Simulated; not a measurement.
A set of related cells and their spacing of layers.

Cell A: B2O3 (P-62c), 10 atoms in the cell; this is a structure built by hand that this text hasn't matched to a measured one, k-point mesh 12×12×6 on the run's own vectors.
```xyz
10
Lattice="4.3864 0.0000 0.0000 -2.1932 3.7987 0.0000 0.0000 0.0000 6.6681" Properties=species:S:1:pos:R:3 pbc="T T T"
O      3.5556     1.0925     1.6670
B      2.1932     1.2662     1.6670
B      0.0000     0.0000     1.6670
O      1.6624     2.5330     1.6670
O      1.3615     0.1732     1.6670
O     -0.8316     3.6255     5.0011
B      0.0000     0.0000     5.0011
B      0.0000     2.5325     5.0011
O     -0.5308     1.2657     5.0011
O      1.3624     2.7062     5.0011
```

Cell B: B2O3 (P-6), 20 atoms in the cell; this is a structure built by hand that this text hasn't matched to a measured one, k-point mesh 6×6×6 on the run's own vectors.
```
CELL_PARAMETERS angstrom
      0.00000     0.00000     6.14742
      6.65368     0.00000     0.00000
     -3.32684     5.76226     0.00000
ATOMIC_POSITIONS crystal
  O  0.00000 0.66833 0.54047
  B  0.00000 0.49598 0.59717
  O  0.00000 0.56733 0.83102
  B  0.00000 0.66667 0.33333
  O  0.00000 0.45953 0.12785
  B  0.00000 0.40283 0.89880
  O  0.00000 0.16898 0.73631
  O  0.00000 0.87215 0.33167
  B  0.00000 0.10120 0.50402
  O  0.00000 0.26369 0.43267
  O  0.50000 0.00111 0.20678
  B  0.50000 0.82980 0.26197
  O  0.50000 0.90083 0.49689
  B  0.50000 0.00000 0.00000
  O  0.50000 0.79322 0.79433
  B  0.50000 0.73803 0.56783
  O  0.50000 0.50311 0.40394
  O  0.50000 0.20567 0.99889
  B  0.50000 0.43217 0.17020
  O  0.50000 0.59606 0.09917
```

Cell C: B2O3 (P-62c), 30 atoms in the cell; this is a structure built by hand that this text hasn't matched to a measured one, k-point mesh 6×5×5 on the run's own vectors.
```yaml
crystal:
  lattice:
    - [0.00000, 0.00000, 6.60509]
    - [8.81501, 0.00000, 0.00000]
    - [-4.40750, 7.63402, 0.00000]
  atoms:
    - { symbol: O, position: [0.25000, 0.94976, 0.28302] }
    - { symbol: B, position: [0.25000, 0.80556, 0.30361] }
    - { symbol: O, position: [0.25000, 0.83654, 0.47351] }
    - { symbol: B, position: [0.25000, 0.96909, 0.13912] }
    - { symbol: O, position: [0.25000, 0.82995, 0.96943] }
    - { symbol: O, position: [0.25000, 0.71698, 0.66674] }
    - { symbol: B, position: [0.25000, 0.69639, 0.50196] }
    - { symbol: O, position: [0.25000, 0.52649, 0.36303] }
    - { symbol: B, position: [0.25000, 0.86088, 0.82996] }
    - { symbol: O, position: [0.25000, 0.03057, 0.86052] }
    - { symbol: O, position: [0.25000, 0.33326, 0.05024] }
    - { symbol: B, position: [0.25000, 0.49804, 0.19444] }
    - { symbol: O, position: [0.25000, 0.63697, 0.16346] }
    - { symbol: B, position: [0.25000, 0.17004, 0.03091] }
    - { symbol: O, position: [0.25000, 0.13948, 0.17005] }
    - { symbol: O, position: [0.75000, 0.28302, 0.94976] }
    - { symbol: B, position: [0.75000, 0.13912, 0.96909] }
    - { symbol: O, position: [0.75000, 0.17005, 0.13948] }
    - { symbol: B, position: [0.75000, 0.30361, 0.80556] }
    - { symbol: O, position: [0.75000, 0.16346, 0.63697] }
    - { symbol: O, position: [0.75000, 0.05024, 0.33326] }
    - { symbol: B, position: [0.75000, 0.03091, 0.17004] }
    - { symbol: O, position: [0.75000, 0.86052, 0.03057] }
    - { symbol: B, position: [0.75000, 0.19444, 0.49804] }
    - { symbol: O, position: [0.75000, 0.36303, 0.52649] }
    - { symbol: O, position: [0.75000, 0.66674, 0.71698] }
    - { symbol: B, position: [0.75000, 0.82996, 0.86088] }
    - { symbol: O, position: [0.75000, 0.96943, 0.82995] }
    - { symbol: B, position: [0.75000, 0.50196, 0.69639] }
    - { symbol: O, position: [0.75000, 0.47351, 0.83654] }
```

Computed with an electronic-structure code (plane waves, PAW), its PAW set soft_1. Each column's cells are at rest at that level. Cells are local rest points, mostly with their start's symmetry. Larger cells are relaxed from a start prepared with the learned potential CHGNet, on a coarser mesh till forces fall under 0.03 eV/Å, which some starts already meet. The meshes named are those of the closing points. For stacks the gap between the facing planes of neighbouring layers, for slabs the distance of the two top planes (atoms within 0.45 Å in height make one plane), for layered crystals the repeat.

Values (Å):

| cell | PBE+D3(BJ) | r2SCAN+D4 (own geometry) |
|---|---|---|
| A | 3.33 (repeat) | 3.21 (repeat) |
| B | 3.07 (repeat) | 2.93 (repeat) |
| C | 3.30 (repeat) | 3.21 (repeat) |

With PBE+D3(BJ) the value is lowest for B and highest for A. With r2SCAN+D4 (own geometry) the value is lowest for B and highest for A and C.

The program is a code for electronic structure.
